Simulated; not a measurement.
PBE against PBEsol: MgS, Mg → Ca

Take MgS in the rock salt structure (space group Fm-3m, No. 225; a = 5.230 Å) as the base.

(Cell as relaxed with PBE.)

Levels (PAW): PBE (420 eV, spin-orbit coupling left out); PBEsol (420 eV, spin-orbit coupling left out).

Each level relaxes its own structure.

| base | PBE | PBEsol |
|---|---|---|
| volume per atom | 17.88 Å³ | 17.39 Å³ |
| lattice parameter a | 5.230 Å | 5.182 Å |
| band gap | 2.76 eV | 2.73 eV |

Modification: Ca takes the place of Mg on all its sites, then cell and atoms are relaxed.

```json
[
 {"quantity": "shift of the gap caused by the change", "PBE": "-0.38 eV", "PBEsol": "-0.57 eV"},
 {"quantity": "electron mass", "PBE": "1.4 mₑ along k, 0.31 mₑ across (at X)", "PBEsol": "1.4 mₑ along k, 0.29 mₑ across (at X)"},
 {"quantity": "gap character", "PBE": "indirect, Γ → X", "PBEsol": "indirect, Γ → X"}
]
```

PBE's shift of the gap caused by the change lies 0.19 eV above PBEsol's; the two agree on the gap character. Neither level is exact; PBEsol is the comparison here, not a measurement.

Effective masses come from finite differences of ±0.01 Å⁻¹. Along k means along the line from Γ to the band edge. Stability against distortions was not tested.
